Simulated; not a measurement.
## Energy from pressure between two volumes: MgO (I4mm, 2 atoms in the cell)

```
MgO
1.0
    0.00000     2.09869     2.09869
    2.09869     0.00000     2.09869
    2.09869     2.09869     0.00000
Mg O
1 1
Direct
  0.01191   0.01191   0.98809
  0.50000   0.50000   0.50000
```

Method: PBE (plane waves, PAW).

Settings: basis.ecutwfc = 1010 eV; kpoints.mp_grid.grid = 10 10 10; hamiltonian.xc = pbe; hamiltonian.pseudopotentials = {kind: paw} (the program's default PAW files); scf.occupations.method = fermi_dirac; scf.occupations.width = 0.02 eV. This cutoff ends a ladder whose last two steps agree within 1 meV/atom.

The second cell is the first with its lattice scaled by 0.98, at the same fractional positions.

The starting cell has typed, rounded lattice constants, without a prior relaxation at this level. Its lattice was rescaled by up to half a per cent. One atom was moved a little off its site on purpose. The program's pressure includes its estimate of the finite-basis (Pulay) stress.

| cell | volume (Å³/atom) | pressure (GPa) | F less the first cell's (meV/atom) |
|---|---|---|---|
| first | 9.2436 | 6.75 | 0.00 |
| second | 8.7000 | 18.76 | ? |

Problem. Estimate the energy of the second cell from the pressures, and the bulk modulus between the two volumes.

Solution. With P = −dF/dV, the trapezoid gives ΔF ≈ −(P₁ + P₂)/2 · ΔV = −(12.755 GPa) · (-0.5436 Å³) = 43.28 meV/atom (1 eV/Å³ = 160.22 GPa). The modulus at fixed fractional positions is B = −ΔP/Δln V = 198 GPa, a mean over the interval; zero pressure lies outside it, so this is not the modulus at equilibrium. P(V) is curved, so the trapezoid lies high by about |ΔV|³·B·(1 + B′)/(12·V̄²) = 1.03 meV/atom for an assumed B′ = 4, which leaves 42.25 meV/atom. The runs gave 42.28 meV/atom, a miss of 0.03 meV/atom. Cases were kept where this miss is small, so the page shows the method and is no test of it.

Left out of this page: 15 runs of the series outside the window shown, repeating another row's setting, or not comparable.

Keys are those of the program.
